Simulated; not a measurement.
The parent structure is ZnS in the zinc blende structure (space group F-43m, No. 216; a = 5.357 Å).

One thing is altered: cell and atoms relaxed at a pressure of 0.9 GPa.

Levels (PAW): PBEsol (420 eV, spin-orbit coupling left out); r2SCAN (500 eV, no spin-orbit coupling); HSE06 (420 eV, without spin-orbit coupling).

One geometry, relaxed with PBEsol, under each level:

Notes on the quantities. hole mass: degenerate bands, along [100].

```json
[
 {"level": "PBEsol", "band gap": "2.13 eV", "lowest conduction level above the VBM at special points": "Γ 2.13 eV; X 3.14 eV; L 3.26 eV; U 3.94 eV", "electron mass": "0.17 mₑ (at Γ)", "hole mass": "0.18, 0.65, 0.65 mₑ (at Γ)", "pressure": "0.91 GPa"},
 {"level": "r2SCAN", "band gap": "2.84 eV", "lowest conduction level above the VBM at special points": "Γ 2.84 eV; X 3.64 eV; L 3.88 eV; U 4.46 eV", "electron mass": "0.20 mₑ (at Γ)", "hole mass": "0.22, 0.65, 0.65 mₑ (at Γ)", "pressure": "2.47 GPa"},
 {"level": "HSE06", "band gap": "3.51 eV", "lowest conduction level above the VBM at special points": "Γ 3.51 eV; X 4.30 eV; L 4.64 eV", "electron mass": "–", "hole mass": "–", "pressure": "–"}
]
```

Single points use the geometry relaxed with PBEsol. Their cutoffs differ, which shifts pressures a little. Load acts through the strain it causes; cell and atoms are relaxed under it. Effective masses come from finite differences of ±0.01 Å⁻¹. No phonon test of stability was made.
